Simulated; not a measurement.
The parent structure is Al in the fcc (Cu type) structure (space group Fm-3m, No. 225; a = 4.0412 Å; relaxed with 0.1 eV smearing). Axes: x, y, z lie along the cube axes.

All numbers come from PBE/PAW, spin-orbit coupling left out.

For the base:

- Pressure: 0.0 GPa

One thing is altered: tensile biaxial strain of 0.83 % in the plane normal to [111], as in epitaxy on a mismatched substrate; the out-of-plane cell vector and the atoms relax.

Q: Estimate the effect on the ratio −ε⊥/ε∥ and pressure.

A: The ratio −ε⊥/ε∥ comes out as 1.02; the pressure (mean of the normal stresses, compression positive) goes from zero to -0.6 GPa.

No phonon test of stability was made.
